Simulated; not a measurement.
wurtzite ZnO, (10-10) cell, strained to GaN -2.0% (held in plane at the lattice of GaN strained by -2 %): strain -3.83 and -2.93 % in plane, +3.68 % along the normal after relaxing.

```yaml
crystal:
  lattice:
    - [3.15377, 0.00000, 0.00000]
    - [0.00000, 5.13885, 0.00000]
    - [0.00000, 0.00000, 5.88924]
  atoms:
    - { symbol: Zn, position: [0.00000, 0.99449, 0.99563] }
    - { symbol: O, position: [0.00000, 0.38151, 0.99238] }
    - { symbol: Zn, position: [0.50000, 0.49449, 0.17103] }
    - { symbol: O, position: [0.50000, 0.88151, 0.17428] }
    - { symbol: Zn, position: [0.50000, 0.99449, 0.49563] }
    - { symbol: O, position: [0.50000, 0.38151, 0.49238] }
    - { symbol: Zn, position: [0.00000, 0.49449, 0.67103] }
    - { symbol: O, position: [0.00000, 0.88151, 0.67428] }
```

Levels used, each named beside its values: PBE (plane waves to 420 eV, PAW); r2SCAN (plane waves to 500 eV, PAW); PBE with spin-orbit coupling (plane waves to 420 eV, PAW); HSE06 (plane waves to 420 eV, PAW); HSE06 with spin-orbit coupling (plane waves to 420 eV, PAW). Geometries and values that name no level are of the first. Values not marked SOC have no spin–orbit coupling; PBE gaps are too small against experiment. Its k-point mesh 10×6×5, Fermi–Dirac width 0.01 eV. HSE06 ran on meshes of its own (6×4×4, 5×3×3); its edges and gaps are taken over the mesh and over extra points off it, mostly where PBE has its edges.

All levels ran on one geometry.

| level | mesh | gap (eV) | valence edge over the mean potential (eV) | conduction edge (eV) |
|---|---|---|---|---|
| PBE | 10×6×5 | 0.72 | 3.49 | 4.21 |
| r2SCAN | 10×6×5 | 1.15 | 3.12 | 4.27 |
| HSE06 | 6×4×4 | [?] | [?] | [?] |
| PBE+SOC | 10×6×5 | 0.72 | 3.50 | 4.21 |
| HSE06+SOC | 5×3×3 | [?] | [?] | [?] |

### Question
Fill in the missing entries.

### Answer

- HSE06, gap (eV): 2.42
- HSE06, valence edge over the mean potential (eV): 2.21
- HSE06, conduction edge (eV): 4.63
- HSE06+SOC, gap (eV): 2.42
- HSE06+SOC, valence edge over the mean potential (eV): 2.22
- HSE06+SOC, conduction edge (eV): 4.64
